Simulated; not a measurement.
The reference is Bi2Se3 in the Bi2Te3 type structure (space group R-3m, No. 166; a = 4.082 Å, c = 27.664 Å (hexagonal axes)).

Level of theory: Kohn–Sham DFT with the PBEsol-D3(BJ) functional, run with PAW and 420 eV plane waves, no spin-orbit coupling, earlier PAW set.

Each stacking is fully relaxed; shifts [u, v] are in units of the layer's in-plane vectors (at 120° in hexagonal layers), while a₁, a₂ are such vectors taken at 60°.

One change was made to it. Results:

| quantity | base | after |
|---|---|---|
| energy relative to the base (σ→0) (to 0.01 eV only: unlike meshes or grids) | 0.00 eV/atom | +0.01 eV/atom |
| band gap | zero | 0.19 eV |
| volume per atom | 26.61 Å³ | 26.89 Å³ |

What was done to the base?
(A) one layer a cell, next layer shifted by [0, 0], start P-3m1
(B) two layers a cell, second turned by 180° and shifted by [0, 0], start P6_3/mmc
(C) two layers a cell, second turned by 180° and shifted by (a₁+a₂)/3, start P6_3mc
(D) two layers a cell, second shifted by (a₁+a₂)/3, start P-3m1
(E) one layer a cell, next layer shifted by (a₁+a₂)/3, start R-3m

C, two layers a cell, second turned by 180° and shifted by (a₁+a₂)/3, start P6_3mc. For comparison, the band gap in the other runs: two layers a cell, second turned by 180° and shifted by [0, 0], start P6_3/mmc gives 0.41 eV; one layer a cell, next layer shifted by (a₁+a₂)/3, start R-3m gives 0.40 eV; one layer a cell, next layer shifted by [0, 0], start P-3m1 gives 0.11 eV; two layers a cell, second shifted by (a₁+a₂)/3, start P-3m1 gives 0.25 eV.

Spin-orbit coupling, missing from the scalar runs, can matter with Bi. No phonon test of stability was made. All final runs are without spin polarisation. Gaps under 0.05 eV, about the width of the smearing, are given as zero. The zero or small gap of Bi2Se3 may open or grow at a better level of theory.
